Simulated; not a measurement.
Start of a relaxation of (Al,La)N alloy cell Al5La3N8 (wurtzite start), prepared with a machine-learned potential:

```xyz
16
Lattice="7.1188 -0.0119 0.0100 -0.0095 5.7955 -0.0365 0.0083 -0.0329 5.3162" Properties=species:S:1:pos:R:3 pbc="T T T"
La     0.1012     1.7443    -0.0927
Al     3.4591     2.0011    -0.0376
Al     2.1178     4.9451    -0.0879
Al     5.2504     4.7229     0.0186
Al     1.8153     1.0009     2.6039
La     4.8291     0.8527     2.5694
Al     3.4919     3.8523     2.5362
La     0.2412     4.0091     2.5038
N      0.0155     1.4999     2.4701
N      2.9117     2.2610     1.7622
N      2.3111     5.1518     1.7925
N      5.1659     4.3217     1.8723
N      2.2048     0.8310     4.4360
N      5.0311     0.8055     5.1864
N      3.6073     3.7870     4.5034
N      0.1407     4.2753     4.9878
```

Computed with PBE (plane waves to 420 eV, PAW). Scalar-relativistic, without spin–orbit coupling. Its k-point mesh 3×4×4, Fermi–Dirac width 0.01 eV.

Held fixed: nothing of the cell; free forces relaxed under 0.03 eV/Å.

Q: What does it relax into, and how much energy is released?

A: The energy falls by 0.062 eV, and the end has space group P1.

```xyz
16
Lattice="7.1143 0.0223 0.0321 0.0183 5.7927 -0.0451 0.0246 -0.0405 5.3401" Properties=species:S:1:pos:R:3 pbc="T T T"
La     0.1234     1.6823    -0.0902
Al     3.4646     2.0171    -0.0112
Al     2.1613     4.9507    -0.1080
Al     5.2916     4.7662     0.0419
Al     1.8126     1.0034     2.6263
La     4.8210     0.8768     2.6266
Al     3.5021     3.8739     2.5164
La     0.2744     3.9803     2.4853
N     -0.0039     1.4722     2.5704
N      2.8675     2.2904     1.7628
N      2.3175     5.1724     1.7783
N      5.1816     4.3461     1.8709
N      2.2826     0.8327     4.4302
N      5.0606     0.8418     5.2817
N      3.6629     3.7792     4.4994
N      0.1841     4.3061     4.9751
```
